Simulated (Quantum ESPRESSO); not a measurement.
**Worked example: self-consistent single point of SiO2 (Fmm2, 36 atoms in the cell) in Quantum ESPRESSO**

Computed with LDA (PZ), GBRV 1.5 ultrasoft (LDA) pseudopotentials (plane waves; Quantum ESPRESSO).

Input:

```fortran
&control
 calculation = 'scf'
 prefix = 'sio2'
 outdir = './work'
 pseudo_dir = './'
 verbosity = 'high'
 tprnfor = .true.
 tstress = .true.
/
&system
 ibrav = 10
 celldm(1) = 17.4745242415
 celldm(2) = 2.075070941006
 celldm(3) = 1.617940504719
 nat = 36
 ntyp = 2
 ecutwfc = 40
 ecutrho = 200
 occupations = 'smearing'
 smearing = 'fd'
 degauss = 0.0036749
/
&electrons
 conv_thr = 1e-8
/
ATOMIC_SPECIES
Si    28.0850  si_lda_v1.uspp.F.UPF
O     15.9990  o_lda_v1.2.uspp.F.UPF
ATOMIC_POSITIONS alat
Si   -0.6728900000    1.4083298969   -1.3980300313
Si   -0.8271100000    1.7042765146   -1.3980300313
Si   -0.3271100000    0.3707944264   -0.5890597790
Si   -0.1728900000    0.6667410441   -0.5890597790
Si   -0.3302300000    0.3751935768   -0.2584336368
Si   -0.1697700000    0.6623418937   -0.2584336368
Si   -0.6697700000    1.4127290474   -1.0674038892
Si   -0.8302300000    1.6998773642   -1.0674038892
Si   -0.6683300000    1.2078572933   -0.8091644052
Si   -0.3316700000    0.8672136477   -0.8091644052
Si   -0.3316700000    1.2078572933   -0.8091644052
Si   -0.6683300000    0.8672136477   -0.8091644052
O    -0.2500000000    0.5187677352   -0.6411251044
O    -0.7500000000    1.5563032057   -1.4500953568
O    -0.2836800000    0.3381743113   -0.4225575216
O    -0.2163200000    0.6993611592   -0.4225575216
O    -0.7163200000    1.3757097818   -1.2315277740
O    -0.7836800000    1.7368966297   -1.2315277740
O    -0.7077000000    1.2777456826   -0.9645028731
O    -0.2923000000    0.7973252584   -0.9645028731
O    -0.2923000000    1.2777456826   -0.9645028731
O    -0.7077000000    0.7973252584   -0.9645028731
O    -0.2299300000    1.2765213908   -0.6863465415
O    -0.7700700000    0.7985495502   -0.6863465415
O    -0.7700700000    1.2765213908   -0.6863465415
O    -0.2299300000    0.7985495502   -0.6863465415
O    -0.7500000000    1.5563032057   -1.0105979981
O    -0.2500000000    0.5187677352   -0.2016277457
O    -0.5000000000    1.4461999416   -1.0622750178
O    -0.5000000000    0.6288709994   -1.0622750178
O    -0.6988500000    1.0375354705   -0.8173997224
O    -0.3011500000    1.0375354705   -0.8173997224
O    -0.5000000000    0.3861499514   -0.6048832371
O    -0.5000000000    1.6889209896   -0.6048832371
O    -0.5000000000    1.2380703262   -0.7708030358
O    -0.5000000000    0.8370006148   -0.7708030358
K_POINTS automatic
2 2 2  0 0 0
```

Output (repeated stretches shortened):

```
     G-vector sticks info
     --------------------
     sticks:   dense  smooth     PW     G-vecs:    dense   smooth      PW
     Sum        5181    4155   1159               213893   153175   22599

     bravais-lattice index     =           10
     lattice parameter (alat)  =      17.4745  a.u.
     unit-cell volume          =    4478.6960 (a.u.)^3
     number of atoms/cell      =           36
     number of atomic types    =            2
     number of electrons       =       192.00
     number of Kohn-Sham states=          115
     kinetic-energy cutoff     =      40.0000  Ry
     charge density cutoff     =     200.0000  Ry
     scf convergence threshold =      1.0E-08
     mixing beta               =       0.7000
     number of iterations used =            8  plain     mixing
     Exchange-correlation= SLA  PZ   NOGX NOGC
                           (   1   1   0   0   0   0   0)

     crystal axes: (cart. coord. in units of alat)
               a(1) = (   0.500000   0.000000   0.808970 )
               a(2) = (   0.500000   1.037535   0.000000 )
               a(3) = (   0.000000   1.037535   0.808970 )

     reciprocal axes: (cart. coord. in units 2 pi/alat)
               b(1) = (  1.000000 -0.481911  0.618070 )
               b(2) = (  1.000000  0.481911 -0.618070 )
               b(3) = ( -1.000000  0.481911  0.618070 )

     ./si_lda_v1.uspp.F.UPF
     Pseudo is Ultrasoft + core correction, Zval =  4.0
     Using radial grid of  899 points,  6 beta functions with:
     Q(r) pseudized with  8 coefficients,  rinner =    0.900   0.900   0.900
                                                       0.900   0.900

     ./o_lda_v1.2.uspp.F.UPF
     Pseudo is Ultrasoft + core correction, Zval =  6.0
     Using radial grid of  737 points,  5 beta functions with:
     Q(r) pseudized with  8 coefficients,  rinner =    0.900   0.900   0.900
                                                       0.900   0.900

   [... lines left out ...]
         6        Si     tau(   6) = ( -0.6486900  0.3091500  0.3292300  )
   [... 25 lines left out ...]
        32        O      tau(  32) = ( -1.3063600  0.7040600  0.2959400  )
        33        O      tau(  33) = ( -1.0599500  0.0599500  0.3122300  )
        34        O      tau(  34) = ( -1.6877700  0.6877700  0.9400500  )
        35        O      tau(  35) = ( -1.5730500  0.5730500  0.6202300  )
        36        O      tau(  36) = ( -1.3797700  0.3797700  0.4269500  )

     number of k points=     5  Fermi-Dirac smearing, width (Ry)=  0.0037
                       cart. coord. in units 2pi/alat
        k(    1) = (   0.0000000   0.0000000   0.0000000), wk =   0.2500000
        k(    2) = (   0.5000000  -0.2409556  -0.3090348), wk =   1.0000000
        k(    3) = (   0.0000000  -0.4819112   0.0000000), wk =   0.2500000
        k(    4) = (   0.0000000   0.0000000  -0.6180697), wk =   0.2500000
        k(    5) = (  -1.0000000   0.0000000   0.0000000), wk =   0.2500000

     Dense  grid:   213893 G-vectors     FFT dimensions: (  75,  96, 108)

     Smooth grid:   153175 G-vectors     FFT dimensions: (  72,  81,  96)

     Initial potential from superposition of free atoms

     starting charge     191.9927, renormalised to     192.0000
     Self-consistent Calculation

     iteration #  1     ecut=    40.00 Ry     beta= 0.70
     Davidson diagonalization with overlap

---- Real-time Memory Report at c_bands before calling an iterative solver
           772 MiB given to the printing process from OS
           487 MiB allocation reported by mallinfo(arena+hblkhd)
------------------
     ethr =  1.00E-02,  avg # of iterations =  3.0

     negative rho (up, down):  7.402E-07 0.000E+00

     total energy              =    -890.22410077 Ry
     estimated scf accuracy    <       9.77498674 Ry

     iteration #  2     ecut=    40.00 Ry     beta= 0.70
     Davidson diagonalization with overlap

---- Real-time Memory Report at c_bands before calling an iterative solver
          1171 MiB given to the printing process from OS
           522 MiB allocation reported by mallinfo(arena+hblkhd)
------------------
     ethr =  5.09E-03,  avg # of iterations =  2.0

     negative rho (up, down):  2.790E-06 0.000E+00

     total energy              =    -893.44848397 Ry
   [... lines left out ...]
     estimated scf accuracy    <       0.07938000 Ry

   [... 7 blocks of this kind left out ...]

     iteration # 11     ecut=    40.00 Ry     beta= 0.70
     Davidson diagonalization with overlap

---- Real-time Memory Report at c_bands before calling an iterative solver
          1206 MiB given to the printing process from OS
           559 MiB allocation reported by mallinfo(arena+hblkhd)
------------------
     ethr =  1.16E-10,  avg # of iterations =  2.4

     negative rho (up, down):  3.309E-05 0.000E+00

     total energy              =    -894.46015803 Ry
     estimated scf accuracy    <       0.00000003 Ry

     iteration # 12     ecut=    40.00 Ry     beta= 0.70
     Davidson diagonalization with overlap

---- Real-time Memory Report at c_bands before calling an iterative solver
          1206 MiB given to the printing process from OS
           559 MiB allocation reported by mallinfo(arena+hblkhd)
------------------
     ethr =  1.46E-11,  avg # of iterations =  2.4

     negative rho (up, down):  3.310E-05 0.000E+00
     End of self-consistent calculation

          k = 0.0000 0.0000 0.0000 ( 19141 PWs)   bands (ev):

   -20.1635 -19.7202 -19.5069 -19.4815 -19.4311 -19.3697 -19.2403 -18.9640
   -18.9207 -18.9159 -18.3397 -18.2026 -18.0812 -18.0485 -18.0321 -18.0283
   -18.0189 -18.0058 -17.9959 -17.9920 -17.9909 -17.9642 -17.9600 -17.9230
   -10.3113 -10.1360  -9.2125  -9.1868  -8.8399  -8.3052  -8.0852  -8.0776
    -8.0262  -7.8938  -7.3583  -6.7762  -6.6180  -6.5881  -6.5419  -6.5003
    -6.4096  -6.3311  -6.2952  -6.1846  -6.0148  -5.9451  -5.9362  -5.7214
    -4.7098  -4.4045  -4.3994  -4.2108  -4.2003  -4.1403  -4.1113  -3.7849
    -3.6750  -3.6012  -3.5465  -3.4918  -3.3114  -3.2817  -3.2591  -3.1034
    -2.9619  -2.9513  -2.8950  -2.7863  -2.7812  -2.7812  -2.7676  -2.7062
    -2.6238  -2.5736  -2.5634  -2.5356  -2.4864  -2.4393  -2.3936  -2.3537
    -2.3358  -2.2781  -2.1259  -2.0711  -2.0365  -1.9598  -1.9518  -1.6347
    -1.5188  -1.4767  -1.4152  -1.2777  -1.1958  -1.1920  -1.1779  -1.0167
     4.6212   6.5709   6.7929   7.4000   7.4819   7.5485   7.5869   7.5900
     7.6480   7.6564   7.6913   7.8634   7.9737   8.0163   8.1117   8.1701
     8.2080   8.2823   8.4957

     occupation numbers
     1.0000   1.0000   1.0000   1.0000   1.0000   1.0000   1.0000   1.0000
     1.0000   1.0000   1.0000   1.0000   1.0000   1.0000   1.0000   1.0000
     1.0000   1.0000   1.0000   1.0000   1.0000   1.0000   1.0000   1.0000
     1.0000   1.0000   1.0000   1.0000   1.0000   1.0000   1.0000   1.0000
     1.0000   1.0000   1.0000   1.0000   1.0000   1.0000   1.0000   1.0000
     1.0000   1.0000   1.0000   1.0000   1.0000   1.0000   1.0000   1.0000
     1.0000   1.0000   1.0000   1.0000   1.0000   1.0000   1.0000   1.0000
     1.0000   1.0000   1.0000   1.0000   1.0000   1.0000   1.0000   1.0000
     1.0000   1.0000   1.0000   1.0000   1.0000   1.0000   1.0000   1.0000
     1.0000   1.0000   1.0000   1.0000   1.0000   1.0000   1.0000   1.0000
     1.0000   1.0000   1.0000   1.0000   1.0000   1.0000   1.0000   1.0000
     1.0000   1.0000   1.0000   1.0000   1.0000   1.0000   1.0000   1.0000
   [... lines left out ...]
     the Fermi energy is     1.7011 ev
!    total energy              =    -894.46015803 Ry
   [... lines left out ...]

     negative rho (up, down):  3.310E-05 0.000E+00

     Forces acting on atoms (cartesian axes, Ry/au):

     atom    1 type  1   force =    -0.00002052    0.00239182    0.00329889
     atom    2 type  1   force =     0.00002052   -0.00239182    0.00329889
     atom    3 type  1   force =     0.00002052    0.00239182    0.00329889
     atom    4 type  1   force =    -0.00002052   -0.00239182    0.00329889
     atom    5 type  1   force =    -0.00204121    0.00095190   -0.00158013
     atom    6 type  1   force =     0.00204121   -0.00095190   -0.00158013
   [... 25 lines left out ...]
     atom   32 type  2   force =     0.00035968   -0.00000000   -0.00010966
     atom   33 type  2   force =     0.00000000   -0.00118666   -0.00016708
     atom   34 type  2   force =     0.00000000    0.00118666   -0.00016708
     atom   35 type  2   force =    -0.00000000   -0.00133562   -0.00162780
     atom   36 type  2   force =     0.00000000    0.00133562   -0.00162780

     Total force =     0.015334     Total SCF correction =     0.000052

     negative rho (up, down):  3.310E-05 0.000E+00
          total   stress  (Ry/bohr**3)                   (kbar)     P=       -9.17
  -0.00005695  -0.00000000   0.00000000           -8.38       -0.00        0.00
   0.00000000  -0.00006120   0.00000000            0.00       -9.00        0.00
   0.00000000   0.00000000  -0.00006887            0.00        0.00      -10.13

   JOB DONE.
```

The run converged in 12 iterations.

The starting cell comes from a database of computed structures (which also holds hypothetical and non-ambient phases and stackings), without a prior relaxation at this level.

Cost on one core of a shared machine: roughly 10 min.
